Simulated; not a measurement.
Defect: Ti-vacancy pair (Ti on one host Mo site, one Mo site vacant) in bcc Mo, neutral cell. The step: one Mo atom jumps into the vacancy from a nearby Mo site (Ti-vacancy distance between ideal sites 2.74 → 3.16 Å); the atom moves 2.72 Å along (0.50, 0.50, -0.49) of the unit cell; the moving atom starts with neighbours Mo at 2.72, 3 Mo at 2.73, Mo at 2.74, 2 Mo at 2.75, 2 Mo at 3.14, 2 Mo at 3.17; Ti at 3.12, Ti at 3.21 Å and ends with 2 Mo at 2.71, Mo at 2.72, 2 Mo at 2.73, Mo at 2.74, Mo at 3.12, 4 Mo at 3.16, Mo at 3.20; Ti at 2.75 Å. DFT values are from the program (plane-wave PAW, 420 eV unless said) in a cell of 36 host sites (3×3×2 cubic cells, so thin that the moving atom starts between the one Ti and its periodic image, and the vacancy ends there), spin-restricted, static, with no finite-size correction. Forms of the defect that were not tried may lie lower. For the PBE band: the saddle point's order was not checked, and it lies on a symmetry element of the cell, where a band can be held.

```json
[
 {"Level": "CHGNet universal potential (has no charge state), its own band", "Forward barrier (eV)": "0.60", "Cost of the band or of the saddle's single point": "-"},
 {"Level": "PBE, a 2×2×3 k-point mesh shifted by half a step, band relaxed", "Forward barrier (eV)": "1.54", "Cost of the band or of the saddle's single point": "very roughly 24 core-minutes"},
 {"Level": "PBE, a 3×3×5 k-point mesh shifted by half a step, same geometries", "Forward barrier (eV)": "1.44", "Cost of the band or of the saddle's single point": "very roughly 3 core-minutes"},
 {"Level": "r2SCAN at 500 eV, a 2×2×3 k-point mesh shifted by half a step, same geometries", "Forward barrier (eV)": "[?]", "Cost of the band or of the saddle's single point": "very roughly 2.3 core-minutes"}
]
```

Q: Complete the blanks.

A: 
- r2SCAN at 500 eV, a 2×2×3 k-point mesh shifted by half a step, same geometries, Forward barrier (eV): 1.66

The program is a code for electronic structure.
